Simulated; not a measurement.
Band structure of CeO2 (P1, 3 atoms in the cell).

```
CeO2
1.0
    0.00000     2.73373     2.73373
    2.73373     0.00000     2.73373
    2.73373     2.73373     0.00000
Ce O
1 2
Cartesian
  0.01575   0.05370  -0.05970
  1.33554   1.32249   1.34168
  4.11616   4.09126   4.18547
```

Method: PBEsol, PAW files made with PBE (plane waves).

Settings: basis.ecutwfc = 30.9 Ry; kpoints.mp_grid.grid = 5 5 5; hamiltonian.xc = pbesol; hamiltonian.pseudopotentials = {kind: paw} (an earlier, softer set of the program's PAW files); scf.occupations.method = gaussian; scf.occupations.width = 0.0037 Ry; kpoints.band_path.npoints = 6.

The starting cell comes from a database of computed structures (which also holds hypothetical and non-ambient phases and stackings), without a prior relaxation at this level. Its atoms were displaced at random from the sites of space group no. 225. Spin-orbit coupling is off. The f electrons are in the valence without U or exact exchange, which can misplace them near the Fermi level. Spin-orbit terms, which matter for f shells, are left out.

These are the values that this program gave, and no reference. The Ce 4f shell is formally empty in CeO2, and the lowest conduction bands are the narrow 4f bands.

Predict the gap along the standard path and the places of the band edges.

The gap along the path is 1.95 eV, from a point between K and Γ to L; the smallest direct gap on it is 2.05 eV. Another conduction valley lies within 0.1 eV, so the order of the valleys is not sure.

Levels in eV from the top of the valence band on the path, bands 9 to 16:
| point | 9 | 10 | 11 | 12 | 13 | 14 | 15 | 16 |
|---|---|---|---|---|---|---|---|---|
| Γ | -3.55 | -0.65 | -0.54 | -0.42 | 2.22 | 2.25 | 2.27 | 2.49 |
| X | -1.10 | -0.92 | -0.70 | -0.32 | 1.99 | 2.09 | 2.10 | 2.24 |
| W | -1.16 | -0.89 | -0.58 | -0.46 | 2.02 | 2.13 | 2.15 | 2.34 |
| K | -1.38 | -1.14 | -0.70 | -0.24 | 2.02 | 2.11 | 2.19 | 2.25 |
| L | -1.30 | -1.14 | -0.91 | -0.87 | 1.95 | 2.14 | 2.16 | 2.23 |
| U | -1.42 | -1.14 | -0.59 | -0.26 | 2.03 | 2.10 | 2.17 | 2.26 |

Keys are those of the program.
